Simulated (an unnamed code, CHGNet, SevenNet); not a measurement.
C axis length of Ti₄AlN₃ (P6₃/mmc, No. 194) at several levels of theory

No measured value is used here.

```tsv
level (code)	value (Å)
CHGNet 0.3.0 (CHGNet)	23.424
SevenNet-0 (SevenNet)	23.554
SevenNet-l3i5 (SevenNet)	23.530
LDA (unnamed code)	___
PBEsol (unnamed code)	23.261
```

Question: Fill in the missing entries.

Answer: 
- LDA (unnamed code), value (Å): 23.060

LDA, PBEsol: the run has no spin polarisation, so it can have missed a magnetic state. The unnamed code's density-functional and Hartree–Fock values are scalar-relativistic unless marked +SOC, with PAW data made under PBE.

Machine-learned potentials (CHGNet 0.3.0, SevenNet-0, SevenNet-l3i5) are trained on DFT data, which may include these solids.
